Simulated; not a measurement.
## AlAs (model structure, within 0.1 Å of P6₃/mmc, No. 194, 8 atoms in the cell)

These are PBE-D3(BJ) (PAW) values and carry that method's errors.

Run with plane-wave cutoff 500 eV, 8×12×8 k mesh (along the axes of the cell as run), Fermi–Dirac smearing 0.05 eV, scalar-relativistic PAW data made under PBE.

Cell (relaxed at this level):

```
AlAs
1.0
    5.88994     0.00000     0.00000
    0.00000     3.73403     0.00000
    0.00000     0.00000     6.47860
Al As
4 4
Direct
  0.50000   0.25000   0.75000
  0.00000   0.25000   0.75000
  0.50000   0.75000   0.25000
  0.00000   0.75000   0.25000
  0.75000   0.25000   0.08324
  0.25000   0.25000   0.41676
  0.25000   0.75000   0.91676
  0.75000   0.75000   0.58324
```

| Item | Value |
|---|---|
| band gap | zero (no gap) |

Spin–orbit coupling is not included.

A model structure was made by putting elements into a prototype or built by hand; it is no filed structure, need not be a known phase, and can be a saddle point held by its symmetry.
